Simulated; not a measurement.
Worked example: self-consistent single point of the (111) slab of YFe2 (cut from a parent of space group no. 227; 12 atoms in the cell) in the unnamed code.

Level of theory: PBEsol, default PAW files made with PBE (plane waves; the unnamed code).

The change in words: vacuum of 6 angstrom (first run: 14 Å). Reference geometry:
```
CELL_PARAMETERS angstrom
      5.21225     0.00000     0.00000
      2.60612     4.51394     0.00000
      0.00000     0.00000    20.91561
ATOMIC_POSITIONS crystal
  Fe 0.72253 0.72253 0.36011
  Fe 0.88920 0.88920 0.46185
  Fe 0.88920 0.38920 0.46185
  Fe 0.38920 0.88920 0.46185
  Fe 0.05586 0.05586 0.56358
  Fe 0.22253 0.22253 0.66532
  Fe 0.22253 0.72253 0.66532
  Fe 0.72253 0.22253 0.66532
  Y  0.05586 0.05586 0.33468
  Y  0.38920 0.38920 0.38555
  Y  0.38920 0.38920 0.53815
  Y  0.72253 0.72253 0.58902
```
Moments meant for the start (each program seeds them in its own way; μB, in the order of the atoms Fe Fe Fe Fe Fe Fe Fe Fe Y Y Y Y): 4.0 4.0 4.0 4.0 4.0 4.0 4.0 4.0 0.0 0.0 0.0 0.0.

Reference input (self-consistent single point, DFT, PBEsol, plane waves, default PAW files made with PBE): basis.ecutwfc = 420 eV; kpoints.mp_grid.grid = 4 4 1; hamiltonian.xc = pbesol; hamiltonian.pseudopotentials = {kind: paw} (the program's default PAW files); magnetization.spin_polarized = true; scf.occupations.method = gaussian; scf.occupations.width = 0.1 eV. This run's input differs from it in these lines:

Unnamed-code input:
```diff
@@ -4,16 +4,16 @@
     - [2.60612300, 4.51393700, 0.00000000]
-    - [0.00000000, 0.00000000, 20.91560700]
+    - [0.00000000, 0.00000000, 12.91562000]
   atoms:
-    - { symbol: Fe, position: [0.72253100, 0.72253100, 0.36011400], spin: 4.0 }
-    - { symbol: Fe, position: [0.88919800, 0.88919800, 0.46184700], spin: 4.0 }
-    - { symbol: Fe, position: [0.88919800, 0.38919800, 0.46184700], spin: 4.0 }
-    - { symbol: Fe, position: [0.38919800, 0.88919800, 0.46184700], spin: 4.0 }
-    - { symbol: Fe, position: [0.05586400, 0.05586400, 0.56358400], spin: 4.0 }
-    - { symbol: Fe, position: [0.22253100, 0.22253100, 0.66532200], spin: 4.0 }
-    - { symbol: Fe, position: [0.22253100, 0.72253100, 0.66532200], spin: 4.0 }
-    - { symbol: Fe, position: [0.72253100, 0.22253100, 0.66532200], spin: 4.0 }
-    - { symbol: Y, position: [0.05586400, 0.05586400, 0.33467800] }
-    - { symbol: Y, position: [0.38919800, 0.38919800, 0.38554500] }
-    - { symbol: Y, position: [0.38919800, 0.38919800, 0.53815300] }
-    - { symbol: Y, position: [0.72253100, 0.72253100, 0.58901900] }
+    - { symbol: Fe, position: [0.72253100, 0.72253100, 0.27346800], spin: 4.0 }
+    - { symbol: Fe, position: [0.88919800, 0.88919800, 0.43821500], spin: 4.0 }
+    - { symbol: Fe, position: [0.88919800, 0.38919800, 0.43821500], spin: 4.0 }
+    - { symbol: Fe, position: [0.38919800, 0.88919800, 0.43821500], spin: 4.0 }
+    - { symbol: Fe, position: [0.05586400, 0.05586400, 0.60296800], spin: 4.0 }
+    - { symbol: Fe, position: [0.22253100, 0.22253100, 0.76772300], spin: 4.0 }
+    - { symbol: Fe, position: [0.22253100, 0.72253100, 0.76772300], spin: 4.0 }
+    - { symbol: Fe, position: [0.72253100, 0.22253100, 0.76772300], spin: 4.0 }
+    - { symbol: Y, position: [0.05586400, 0.05586400, 0.23227700] }
+    - { symbol: Y, position: [0.38919800, 0.38919800, 0.31465100] }
+    - { symbol: Y, position: [0.38919800, 0.38919800, 0.56178500] }
+    - { symbol: Y, position: [0.72253100, 0.72253100, 0.64415800] }
 basis:
```

Output, abridged:

```
SCF iter   1: F=—  HF=-50771.384202 eV  |F-HF|=—  |Δ(HF+E_count)|=         —  Δρ=9.49e-2 (↑9.49e-2 ↓6.99e-2)  dr2=6.55e1  dr2_m=1.75e1  M=19.264 μB ∫|m|=22.367 μB  β_m=0.30  ethr=3.10e-3  ⟨swp⟩=6.9  Hψ=3765  notcnv=0  defer=25
Mixer restart at iter 1: flushing history
all-band conjugate gradients solve this SCF's bands
preconditioner: auto → LDOS
spin=Collinear: LDOS preconditioning applied to the charge; magnetization (m = ρ↑ − ρ↓) channel mixes plain (no charge-response kernel on spin).
   [... lines left out ...]
SCF iter  13: F=—  HF=-50765.346370 eV  |F-HF|=—  |Δ(HF+E_count)|=   1.05e-7  Δρ=5.17e-6 (↑3.93e-6 ↓5.17e-6)  dr2=3.76e-8  dr2_m=5.17e-8  M=16.664 μB ∫|m|=22.788 μB  β_m=0.84  ethr=2.35e-10  ⟨swp⟩=2.0  Hψ=1295  notcnv=0  defer=140
SCF iter  14: F=-50765.346370 eV  HF=-50765.346370 eV  |F-HF|=7.85e-8  |Δ(HF+E_count)|=   8.91e-8  Δρ=2.95e-6 (↑2.41e-6 ↓2.95e-6)  dr2=8.31e-8  dr2_m=4.91e-9  M=16.664 μB ∫|m|=22.788 μB  ethr=2.19e-11  ⟨swp⟩=11.6  Hψ=4865  notcnv=0
SCF 1 converged in 14 iterations: F = -50765.346370 eV  dr2 = 8.31e-8
this state was not tested for a lower state beside it, because too few of the mixer's solves of this state at the end of the SCF gave a reading for the test …
Magnetization: 16.6639 μB (94.3320 up, 77.6680 down)
Absolute magnetization: 22.7884 μB (∫|ρ↑−ρ↓|, with the PAW one-centre terms)
Spin contamination: 1.8016 ħ² per cell (⟨S²⟩ above its minimum at these occupations)
Per-site moments (μB) at R_I (Å): [(2.366851057065515, 1.074998447873176), (2.133539737028289, 1.074998447873176), (2.1335397370282854, 1.074998447873176), (2.1335397370282876, 1.0749984478731762), (2.228868996925002, 1.0750245479621456), [...]
Free energy (F): -50765.346370 eV
   [... lines left out ...]
Fermi energy:    8.404876 eV
   [... lines left out ...]
  atom  12  Y      0.00000000     0.00000000     0.90760129
--- Stress (GPa, compression-positive) ---
       -6.961146      -0.000000      -0.000000
       -0.000000      -6.961146      -0.000000
       -0.000000      -0.000000      -6.071307
  P = ⅓ Tr σ = -6.6645 GPa (-66.645 kbar)
  The stress holds the Pulay correction. Without it, at fixed plane waves, as pw.x and ABINIT print it: P = -6.6917 GPa
```

The run converged in 14 iterations. 

The starting cell comes from a database of computed structures (which also holds hypothetical and non-ambient phases and stackings), without a prior relaxation at this level. The slab is cut from that crystal, and its faces are unrelaxed. Its lattice was rescaled by up to half a per cent. The magnetic order is the one reached from the typed start; others were not searched systematically. The two faces of this cut differ, and no dipole correction was used. Forces in this geometry exceed 1 eV/Å.

These are the values that this program gave, and no reference: magnetic slabs can end in a higher state.

Cost on one core of a shared machine: roughly 40 s.
